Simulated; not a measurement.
A geometry from early in the relaxation of the (110) surface of fcc Al in its 1x1 cell, outermost plane spacing 1.43 Å in the ideal cut.

```yaml
crystal:
  lattice:
    - [2.85810, 0.00000, 0.00000]
    - [0.00000, 4.04196, 0.00000]
    - [0.00000, 0.00000, 26.50000]
  atoms:
    - { symbol: Al, position: [0.50000, 0.50000, 0.31126] }
    - { symbol: Al, position: [0.00000, 0.00000, 0.36518] }
    - { symbol: Al, position: [0.50000, 0.50000, 0.41911] }
    - { symbol: Al, position: [0.00000, 0.00000, 0.47304] }
    - { symbol: Al, position: [0.50000, 0.50000, 0.52696] }
    - { symbol: Al, position: [0.00000, 0.00000, 0.58089] }
    - { symbol: Al, position: [0.50000, 0.50000, 0.63482] }
    - { symbol: Al, position: [0.00000, 0.00000, 0.68874] }
```

Model: 8-atom slab, 10.0 Å thick at the start (thin: gaps and levels are the slab's own), 13x9x1 mesh, Fermi-Dirac 0.1 eV, dipole correction, one frame; held to the start's symmetry, so lower structures may exist; no spin, no spin-orbit, no U.

Problem. Which of the free atoms feel forces over three tenths of the largest in PBE, and what are they?

Solution. 

```
atom  Fx (eV/Å)    Fy     Fz
----  ---------  ----  -----
Al2        0.00  0.00  -0.20
Al7        0.00  0.00   0.20
Al1        0.00  0.00   0.16
Al8        0.00  0.00  -0.16
```
